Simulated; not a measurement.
## Step by step: energy change on adding NbSe2 to slab B from Se (P3₁21) and Nb (bcc)

Consider the energy change on adding NbSe2 to slab B from Se (P3₁21) and Nb (bcc). Reaction: cell B + 2 Se (P3₁21) + Nb (bcc) → cell A. A negative value means that the right-hand side lies lower.

A: a slab of WSe2 (P6₃/mmc) cut along (0001), 6 atoms, hexagonal cell of 3.28 Å (9.3 Å²), symmetry P3m1, 9.8 Å thick under 15 Å of vacuum, in-plane vectors held at the crystal's; planes from bottom to top: Se | W | Se × 2 | Nb | Se, its two faces unlike (dipole correction applied), in two layers with no bond between them; added, foreign or displaced atoms, within the planes: Nb bound to 6 Se at 2.57–2.58 Å; partly filled levels (a metallic host or states in the gap) with PBE; against B it holds NbSe2 more, on a cell with one atom a plane. Spin state of A with PBE: run without spin.

B: a layer of WSe2 (P6₃/mmc), 3 atoms, hexagonal cell of 3.28 Å (9.3 Å²), symmetry P-6m2, 3.4 Å thick under 16 Å of vacuum, in-plane vectors held at the crystal's; planes from bottom to top: Se | W | Se; all atoms within 0.5 Å of the crystal's sites, so no reconstruction; spin state with PBE: run without spin.

The program with PAW potentials; structures come from PBE+D3(BJ) relaxations, nuclei static, no net charge. The program runs with its PAW set soft_1. Other levels take these structures. The lattices are those relaxed with PBE+D3(BJ), so at other levels the solids can be strained. Spin-orbit coupling is left out. The d electrons get no Hubbard U. The added NbSe2 layer isn't bonded to the surface, so the value is mostly the energy of forming NbSe2 from the elements, not that of its weak binding to WSe2. The layer is also squeezed in the plane to the lattice of WSe2, which is smaller than NbSe2's own. Cell A has symmetry P3m1 and got no random move, so less symmetric positions, which may lie lower, weren't tried.

Total energies of the cells in eV, at zero smearing width. They compare only within one column; the weights balance every element.

| cell | atoms | weight | r2SCAN+D4 |
|---|---|---|---|
| A: WSe2(0001) slab with Nb | 6 | +1 | -36879.63340 |
| B: WSe2(0001) layer | 3 | −1 | -21356.65323 |
| Se (P3₁21) | 3 | −2/3 | -16434.71646 |
| Nb (bcc) | 1 | −1 | -4563.75837 |

r2SCAN+D4: (-36879.63340) − (-21356.65323) − 2/3 × (-16434.71646) − (-4563.75837) = -2.744 eV.

What follows from the r2SCAN+D4 value: Per mole of the reaction as written, -2.744 eV × 96.485 = -264.8 kJ.
